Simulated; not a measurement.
Base system: C in the diamond structure (space group Fd-3m, No. 227; a = 3.554 Å).

It is then changed as follows: a hydrostatic pressure of 30 GPa.

Levels (PAW): PBEsol (420 eV, spin-orbit coupling left out); r2SCAN (500 eV, no SOC); HSE06 (420 eV, no spin-orbit coupling).

One geometry, relaxed with PBEsol, under each level:

Notes on the quantities. hole mass: degenerate bands, along [100].

| level | band gap | lowest conduction level above the VBM at special points | electron mass | hole mass | pressure |
|---|---|---|---|---|---|
| PBEsol | 4.17 eV | X 4.75 eV; U 5.71 eV; K 5.71 eV; Γ 5.74 eV | 1.6 mₑ along k, 0.29 mₑ across (off the special points) | 0.28, 0.28, 0.55 mₑ (at Γ) | 29.99 GPa |
| r2SCAN | 4.52 eV | X 5.18 eV; U 6.19 eV; K 6.19 eV; Γ 6.08 eV | 1.7 mₑ along k, 0.27 mₑ across (off the special points) | 0.27, 0.27, 0.50 mₑ (at Γ) | 33.11 GPa |
| HSE06 | 5.46 eV | X 6.08 eV; U 7.09 eV; K 7.09 eV; Γ 7.19 eV | – | – | – |

Single points use the geometry relaxed with PBEsol. Their cutoffs differ, which shifts pressures a little. The hybrid gap comes from the SCF mesh plus the semilocal run's edge points and a few special points and is an upper bound. Load acts through the strain it causes; cell and atoms are relaxed under it. Masses are band curvatures over ±0.01 Å⁻¹ around the edge. Along k means along the line from Γ to the band edge. No phonon test of stability was made. Competing high-pressure phases were not computed.
